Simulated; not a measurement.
A run: Mg2Sn with a change (biaxial strain +3.00 %, plane normal [001], relaxed out of plane); PBEsol (PAW, no spin-orbit coupling).

Input:

Input:
```yaml
crystal:
  lattice:
    - [4.9140672237, 0, 0]
    - [0, 4.9140672237, 0]
    - [2.4570336118, -2.4570336118, 3.322959906]
  atoms:
    - { symbol: Mg, position: [0.75, 0.75, 0.5] }
    - { symbol: Mg, position: [0.25, 0.25, 0.5] }
    - { symbol: Sn, position: [0, 0, 0] }
basis: { ecutwfc: 420, ecutrho_ratio: 4, xc_grid: 2, fft_grid_basis: typed }
kpoints: { mp_grid: { grid: [15, 15, 15] } }
hamiltonian:
  xc: pbesol
  dispersion: none
  pseudopotentials: { kind: paw }
scf: { occupations: { method: fermi_dirac, width: 0.1 } }
relax: { f_tol: 0.005, max_steps: 50, cell: { stress_tol: 0.01, fix: [a, b, gamma] } }
output: { forces: true, stress: true }
checkpoint: { write: state.ck, write_every: 1000 }
```

Output (explanatory and most iteration lines left out):

```
Relaxation: its limit of steps is 50 (relax.max_steps)
Pseudopotential: Mg, paw, valence charge 10
Pseudopotential: Sn, paw, valence charge 14
Crystal: 3 atoms, lattice volume = 80.243 Å³
Basis set: ecut = 420 eV, 1559 PW (Γ), exchange–correlation on 72×72×72 points (8 copies of the dense FFT grid, shifted against one another)
Bands: 21, of which v1, the nominal top of the filled ones, is band 17 counted from 1 (16 counted from 0)
Symmetry: 16 space group operations
Space group: I4/mmm (ITA 139), of the structure as read, at distance tolerance 4.3e-5 Å
k-points: 288 of 3375
Functional: x = pbesol(κ = 0.804, μ = 0.12345679012345678), c = pbesol(β = 0.046)
SCF iter   1: F=—  HF=-9774.480685 eV  |F-HF|=—  |Δ(HF+E_count)|=         —  Δρ=4.11e-3  dr2=2.09e-2  ethr=1.77e-3  ⟨swp⟩=6.1  Hψ=29937  notcnv=0
SCF iter   2: F=—  HF=-9774.477006 eV  |F-HF|=—  |Δ(HF+E_count)|=   3.68e-3  Δρ=2.58e-3  dr2=1.06e-2  ethr=6.15e-5  ⟨swp⟩=1.0  Hψ=8356  notcnv=0
SCF 1 converged in 7 iterations: F = -9774.474774 eV  dr2 = 7.21e-8
relax step   1: F+E_penalty+E_count = -9774.47477366 eV  Δ(F+E_penalty+E_count) = +0.000e0 eV  max|allowed force component| = 3.932e-17 eV/Å  Δτ_max = 0.0000 Å  P = -1.716 GPa  Ω = 80.243 Å³  fix = [a, b, gamma]  reactions: a -2.336, b -2.336 GPa  (7 SCF iters, dr2 threshold 1.00e-7 eV, accepted)
[... steps on the carried basis left out ...]
relax step   3: F+E_penalty+E_count = -9774.47565335 eV  Δ(F+E_penalty+E_count) = -3.003e-5 eV  max|allowed force component| = 6.939e-17 eV/Å  Δτ_max = 0.0000 Å  P = -1.448 GPa  Ω = 79.671 Å³  energy of the carried Pulay correction = +3.041e-5 eV  fix = [a, b, gamma]  reactions: a -2.173, b -2.173 GPa  (5 SCF iters, dr2 threshold 1.68e-8 eV, accepted)
Crystal: 3 atoms, lattice volume = 79.671 Å³
SCF iter   1: F=—  HF=-9774.475620 eV  |F-HF|=—  |Δ(HF+E_count)|=         —  Δρ=4.98e-6  dr2=4.45e-9  ethr=1.03e-7  ⟨swp⟩=3.2  Hψ=45553  notcnv=0
SCF iter   2: F=—  HF=-9774.475623 eV  |F-HF|=—  |Δ(HF+E_count)|=   3.12e-6  Δρ=2.45e-6  dr2=1.68e-9  ethr=1.31e-11  ⟨swp⟩=3.1  Hψ=13693  notcnv=0
SCF 4 converged in 6 iterations: F = -9774.475623 eV  dr2 = 5.88e-13
SCF converged after 6 iterations
Free energy (F): -9774.475623 eV
Internal energy: -9774.463346 eV  (E = F + TS)
E sigma→0 (E₀):  -9774.469485 eV
Entropy (-TS):   -0.012276 eV (-4.092 meV/atom)
Fermi energy:    6.573368 eV
--- Forces (eV/Å), atoms counted from 1 ---
  atom   1  Mg    -0.00000000     0.00000000     0.00000000
  atom   2  Mg     0.00000000    -0.00000000    -0.00000000
  atom   3  Sn    -0.00000000    -0.00000000     0.00000000
--- Stress (GPa, compression-positive) ---
       -2.172628       0.000000      -0.000000
        0.000000      -2.172628       0.000000
       -0.000000       0.000000       0.001346
  P = ⅓ Tr σ = -1.4480 GPa (-14.480 kbar)
--- Relaxed structure (3 steps of the walk, 3 accepted, 1 SCFs on fresh bases) ---
  cell:  # Å, volume = 79.6713 Å³
    - [4.9140672237, 1.3909506115560106e-22, 3.6970368728234517e-11]
    - [1.390950762324956e-22, 4.9140672237, -3.697037073224127e-11]
    - [2.457033611825178, -2.457033611825178, 3.2992861084188827]
  atoms:
    - { symbol: Mg, position: [0.75, 0.75, 0.49999999999999983] }
    - { symbol: Mg, position: [0.25, 0.24999999999999997, 0.49999999999999983] }
    - { symbol: Sn, position: [1.1428212315947837e-35, -1.5306070218421802e-35, -2.897913304503132e-35] }
```

Whether these cells are dynamically stable was not tested. The cell was made from Mg2Sn (space group Fm-3m, No. 225) by this change: biaxial strain +3.00 %, plane normal [001], relaxed out of plane.
